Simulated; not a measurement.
A periodic model of amorphous Mo₁₆Si₃₂:

```
MoSi2
1.0
    8.91963    -0.16953     0.52149
   -0.16953     8.78861     0.05990
    0.52149     0.05990     9.14616
Mo Si
16 32
Direct
  0.06924   0.26390   0.82827
  0.34931   0.04522   0.23379
  0.04515   0.77690   0.82424
  0.82177   0.44253   0.17621
  0.28804   0.34256   0.29867
  0.76082   0.81315   0.49170
  0.36515   0.57578   0.06296
  0.69919   0.98571   0.17013
  0.54957   0.27155   0.02597
  0.38769   0.44444   0.75534
  0.36306   0.78814   0.82774
  0.93492   0.50934   0.62471
  0.39580   0.16869   0.55003
  0.26279   0.86575   0.52210
  0.02708   0.14965   0.18520
  0.77725   0.01268   0.81773
  0.49272   0.43126   0.48762
  0.11325   0.55205   0.20778
  0.14131   0.10101   0.42579
  0.31791   0.74971   0.27822
  0.58460   0.78560   0.99629
  0.60464   0.52634   0.88101
  0.54929   0.96047   0.67322
  0.18428   0.36308   0.57015
  0.52595   0.94229   0.40957
  0.45267   0.01548   0.96533
  0.23447   0.02811   0.76316
  0.20549   0.62093   0.64316
  0.26309   0.28388   0.02236
  0.00138   0.01191   0.95855
  0.70806   0.70843   0.24149
  0.57813   0.22683   0.74483
  0.49266   0.69267   0.59006
  0.82952   0.21614   0.01099
  0.16325   0.53257   0.90455
  0.21644   0.86645   0.06026
  0.93563   0.69150   0.06859
  0.05059   0.70722   0.43318
  0.77838   0.72436   0.76215
  0.97872   0.94546   0.60759
  0.88971   0.48177   0.89726
  0.94744   0.88459   0.25498
  0.54161   0.49049   0.22373
  0.84633   0.23463   0.63491
  0.82529   0.10309   0.40196
  0.57829   0.21263   0.31096
  0.98938   0.37065   0.37331
  0.75082   0.51881   0.44118
```

These are PBE, scalar-relativistic without spin-orbit coupling (plane waves to 420 eV, PAW) values and carry that method's errors. Neutral PBE cell, which sets geometry, pressure and energy: sampling: a 2×2×2 Γ-centred mesh; Fermi-Dirac width 0.1 eV; no spin polarisation.

The cell was made by melting and quenching with the CHGNet potential and then relaxed with DFT. The hot cell started wider than the set density and was brought back towards it in steps. It is the lowest in DFT energy of 2 quenches. It is a model cell: composition and starting density were chosen by hand, and all elements were melted together. No dispersion term was used. Its density started from a set value of 5.63 and ended at 5.66 g/cm³. The simulated quench (nominally 200 K/ps over its main leg) is rapid and tends to freeze in more defects than a deposited or slowly cooled glass has. A cell of this size samples the disorder only roughly. Volume and shape were free in the relaxation.

### Question
Give the pressure, the energy against reference phases and the spacing of the highest filled and lowest empty levels.

### Answer

```json
{
  "Pressure on a 2×2×2 Γ-centred mesh": "0.19 GPa",
  "Largest force and stress component on that mesh (the relaxation ran on one k-point at (1/4, 1/4, 1/4))": "0.28 eV/Å and 0.4 GPa",
  "Energy relative to tetragonal MoSi2 (lowest mix at this level among the phases computed, not always the ambient ones)": "0.419 eV/atom",
  "Gap on a 2×2×2 Γ-centred mesh (PBE)": "none: the highest filled level lies 0.02 eV above the lowest empty one (by band count, at different k-points)"
}
```

Cut-offs for bonds: Mo-Mo 3.64 Å, Mo-Si 3.26 Å, Si-Si 2.74 Å.
